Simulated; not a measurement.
Consider this model of amorphous Si30N40Mo.

```yaml
crystal:
  lattice:
    - [9.30857, 0.00000, 0.00000]
    - [0.00000, 9.30857, 0.00000]
    - [0.00000, 0.00000, 9.30857]
  atoms:
    - { symbol: Si, position: [0.76416, 0.48342, 0.95000] }
    - { symbol: Si, position: [0.89084, 0.93514, 0.26097] }
    - { symbol: Si, position: [0.38742, 0.49747, 0.37442] }
    - { symbol: Si, position: [0.57041, 0.61836, 0.16938] }
    - { symbol: Si, position: [0.41117, 0.28476, 0.58738] }
    - { symbol: Si, position: [0.72505, 0.41679, 0.46191] }
    - { symbol: Si, position: [0.54714, 0.72454, 0.88480] }
    - { symbol: Si, position: [0.18538, 0.25793, 0.41721] }
    - { symbol: Si, position: [0.26753, 0.07541, 0.98489] }
    - { symbol: Si, position: [0.25193, 0.96772, 0.54935] }
    - { symbol: Si, position: [0.93055, 0.26625, 0.29332] }
    - { symbol: Si, position: [0.09803, 0.47450, 0.54774] }
    - { symbol: Si, position: [0.99563, 0.57745, 0.83284] }
    - { symbol: Si, position: [0.01738, 0.03760, 0.79401] }
    - { symbol: Si, position: [0.50361, 0.25686, 0.85462] }
    - { symbol: Si, position: [0.17632, 0.42550, 0.15853] }
    - { symbol: Si, position: [0.74450, 0.59905, 0.68594] }
    - { symbol: Si, position: [0.97957, 0.79437, 0.56783] }
    - { symbol: Si, position: [0.56393, 0.95176, 0.19511] }
    - { symbol: Si, position: [0.88870, 0.58506, 0.22003] }
    - { symbol: Si, position: [0.71073, 0.74018, 0.42189] }
    - { symbol: Si, position: [0.44548, 0.72601, 0.61375] }
    - { symbol: Si, position: [0.30412, 0.61347, 0.93849] }
    - { symbol: Si, position: [0.78240, 0.97394, 0.93591] }
    - { symbol: Si, position: [0.51251, 0.00383, 0.75630] }
    - { symbol: Si, position: [0.21895, 0.70633, 0.37321] }
    - { symbol: Si, position: [0.20436, 0.33873, 0.83176] }
    - { symbol: Si, position: [0.74102, 0.25271, 0.74309] }
    - { symbol: Si, position: [0.57021, 0.28783, 0.29554] }
    - { symbol: Si, position: [0.06644, 0.81627, 0.03735] }
    - { symbol: N, position: [0.98706, 0.42406, 0.18254] }
    - { symbol: N, position: [0.77246, 0.40919, 0.63960] }
    - { symbol: N, position: [0.23932, 0.26504, 0.23910] }
    - { symbol: N, position: [0.23390, 0.89306, 0.37520] }
    - { symbol: N, position: [0.62826, 0.69616, 0.58156] }
    - { symbol: N, position: [0.12325, 0.67241, 0.93567] }
    - { symbol: N, position: [0.57485, 0.17181, 0.68721] }
    - { symbol: N, position: [0.43270, 0.09243, 0.90370] }
    - { symbol: N, position: [0.50852, 0.11618, 0.26915] }
    - { symbol: N, position: [0.73896, 0.97425, 0.12100] }
    - { symbol: N, position: [0.66480, 0.59411, 0.84533] }
    - { symbol: N, position: [0.25205, 0.43065, 0.98669] }
    - { symbol: N, position: [0.84907, 0.86463, 0.44037] }
    - { symbol: N, position: [0.96808, 0.76495, 0.19070] }
    - { symbol: N, position: [0.79462, 0.57514, 0.38864] }
    - { symbol: N, position: [0.53089, 0.37242, 0.46954] }
    - { symbol: N, position: [0.01737, 0.32409, 0.45630] }
    - { symbol: N, position: [0.84479, 0.11028, 0.79361] }
    - { symbol: N, position: [0.95769, 0.91600, 0.92551] }
    - { symbol: N, position: [0.50427, 0.45368, 0.22767] }
    - { symbol: N, position: [0.90603, 0.68668, 0.70450] }
    - { symbol: N, position: [0.24568, 0.56899, 0.25249] }
    - { symbol: N, position: [0.74116, 0.56863, 0.10939] }
    - { symbol: N, position: [0.67174, 0.31743, 0.91057] }
    - { symbol: N, position: [0.08528, 0.93995, 0.64063] }
    - { symbol: N, position: [0.41107, 0.91119, 0.63164] }
    - { symbol: N, position: [0.21170, 0.92454, 0.07022] }
    - { symbol: N, position: [0.63158, 0.89131, 0.84678] }
    - { symbol: N, position: [0.08446, 0.65570, 0.49297] }
    - { symbol: N, position: [0.37505, 0.34661, 0.75742] }
    - { symbol: N, position: [0.75140, 0.28779, 0.33113] }
    - { symbol: N, position: [0.39498, 0.67412, 0.78378] }
    - { symbol: N, position: [0.14651, 0.15977, 0.86385] }
    - { symbol: N, position: [0.45369, 0.68166, 0.03953] }
    - { symbol: N, position: [0.29251, 0.14500, 0.51910] }
    - { symbol: N, position: [0.37818, 0.66166, 0.46093] }
    - { symbol: N, position: [0.27111, 0.40573, 0.49763] }
    - { symbol: N, position: [0.09048, 0.44883, 0.73291] }
    - { symbol: N, position: [0.98303, 0.09280, 0.26753] }
    - { symbol: N, position: [0.60083, 0.77657, 0.27727] }
    - { symbol: Mo, position: [0.29859, 0.05087, 0.23853] }
```

Methods: PBE, scalar-relativistic without spin-orbit coupling; r2SCAN, scalar-relativistic without spin-orbit coupling; HSE06, scalar-relativistic without spin-orbit coupling. Neutral PBE cell, which sets geometry, pressure and energy: sampling: a 2×2×2 Γ-centred mesh; Fermi-Dirac width 0.02 eV; no spin polarisation. The usual formal charges leave 6 electrons over, so the level spacing at the Fermi energy parts defect or band states and needn't be the band gap. Exact exchange is cut at the faces of this 9 Å cell, which leaves hybrid gaps a finite-size error.

Preparation: random packing, a CHGNet melt and quench, and a DFT relaxation. N atoms were pushed apart during the dynamics, to hinder bonds among them. The hot cell started wider than the set density and was brought back towards it in steps. It is the lowest in DFT energy of 2 quenches. It is a model cell: composition and starting density were chosen by hand, and all elements were melted together. No dispersion term was used. The quench was far faster than any real one, so the model tends to hold more defects than a real film. One small periodic cell is one sample of the glass; other quenches scatter about these values. The volume was free in the relaxation, at fixed shape.

Task: Give the pressure, the energy against reference phases and the spacing of the highest filled and lowest empty levels.

Result: 
```yaml
Pressure on a 2×2×2 Γ-centred mesh: 0.10 GPa
Largest force and stress component on that mesh (the relaxation ran on the zone centre alone): 0.17 eV/Å and 5.3 GPa
Energy relative to beta Si3N4 + bcc Mo (lowest mix at this level among the phases computed, not always the ambient ones): 0.372 eV/atom
Level spacing at the Fermi energy on a 2×2×2 Γ-centred mesh (PBE): 0.77 eV
Level spacing at the Fermi energy at the zone centre (PBE): 0.84 eV
Level spacing at the Fermi energy at the zone centre (r2SCAN): 1.06 eV
Level spacing at the Fermi energy at the zone centre (HSE06): 1.87 eV
```

Task: At PBE and the zone centre, how localised are the states just below and above the Fermi level (participation number: the atoms over which a state spreads)?

Result: The highest filled state is spread over 8.3 atoms' worth, largest on Mo71, with weights by element (charge in smoothed Voronoi cells) N 0.48, Si 0.27, Mo 0.25. The lowest empty state is spread over 3.5 atoms' worth, largest on Mo71, with weights by element (charge in smoothed Voronoi cells) Mo 0.52, N 0.36, Si 0.12.

At PBE the levels on both sides of the Fermi energy have their largest weight on the Mo atom, so their spacing isn't the band gap of the nitride host.

Neighbours within Si-Si 2.60 Å, Si-N 2.18 Å, Si-Mo 2.74 Å, N-N 1.70 Å, N-Mo 2.48 Å, Mo-Mo 3.04 Å count as bonded. Two cations that share two anions don't count as bonded, nor two that share one unless they lie closer than Si-Si 2.38 Å, Si-Mo 2.66 Å, Mo-Mo 2.95 Å.

Added carriers, by PBE, scalar-relativistic without spin-orbit coupling run with an electronic-structure code on the zone centre alone. Charged cells keep the cell fixed and stand in a uniform background, with no image correction, at a width of 0.01 eV; where the count is odd the moment is locked at 1 μB, unless the neutral cell bore moments. Each starts from the undistorted neutral geometry alone. PBE's self-interaction favours spread-out carriers, so it can miss traps that a hybrid finds.

Task: What happens at PBE when the cell takes an extra electron and the atoms relax?

Result: Relaxation lowers the charged cell by 0.28 eV. The largest moves are N34 0.11 Å, N57 0.09 Å, N39 0.09 Å, N33 0.08 Å. The level that holds the added charge spreads over 3.5 atoms' worth, most on Mo71 (weight 0.52): a localised (trapped) carrier, which neighbours of that atom can share. No bond crosses its cut-off with a change of over 0.15 Å (metal-metal contacts aside). Made neutral again at that geometry, the cell lies +0.27 eV from the neutral start.

Task: What happens at PBE when the cell takes a hole and the atoms relax?

Result: Relaxation lowers the charged cell by 1.04 eV. The largest moves are Mo71 0.48 Å, Si19 0.37 Å, N39 0.23 Å, N40 0.21 Å. The level that was emptied spreads over 4.4 atoms' worth, most on Mo71 (weight 0.45): a localised (trapped) carrier, which neighbours of that atom can share. Bonds formed: N69-Mo71. Made neutral again at that geometry, the cell lies +0.63 eV from the neutral start (a closed shell was imposed there, with levels 0.10 eV apart, so this is an upper bound).

A PBE run started with 1 μB on atoms that lack a bond or may hold spare charge lost its moments; other starts weren't tried.
